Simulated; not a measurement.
Take BN in the h-BN type structure (space group P6_3/mmc, No. 194; a = 2.5064 Å, c = 6.6147 Å; layered, stacked along the Cartesian z axis) as the base.

Levels (PAW): PBE-D3(BJ) (420 eV, no spin-orbit coupling); r2SCAN (500 eV, no SOC); HSE06 (420 eV, without spin-orbit coupling); PBE+SOC (420 eV, noncollinear with spin-orbit coupling).

One geometry, relaxed with PBE-D3(BJ), under each level:

```json
[
 {"level": "PBE-D3(BJ)", "band gap": "4.24 eV", "lowest conduction level above the VBM at special points": "M 4.24 eV; H 4.60 eV; L 4.71 eV; K 4.83 eV"},
 {"level": "r2SCAN", "band gap": "4.79 eV", "lowest conduction level above the VBM at special points": "M 4.79 eV; H 5.25 eV; L 5.27 eV; K 5.49 eV"},
 {"level": "HSE06", "band gap": "…", "lowest conduction level above the VBM at special points": "…"},
 {"level": "PBE+SOC", "band gap": "4.24 eV", "lowest conduction level above the VBM at special points": "M 4.24 eV; H 4.60 eV; L 4.71 eV; K 4.83 eV"}
]
```

Task: Give the withheld HSE06 results. The special points under HSE06 are M, H, L and Γ; K was not calculated at this level.

Result: 
- HSE06, band gap: 5.53 eV
- HSE06, lowest conduction level above the VBM at special points: M 5.53 eV; H 6.00 eV; L 6.03 eV; Γ 6.41 eV

Single points use the geometry relaxed with PBE-D3(BJ). The hybrid gap comes from the SCF mesh plus the semilocal run's edge points and a few special points and is an upper bound. Differences between runs with and without spin-orbit coupling are approximate. Whether these cells are dynamically stable was not tested.
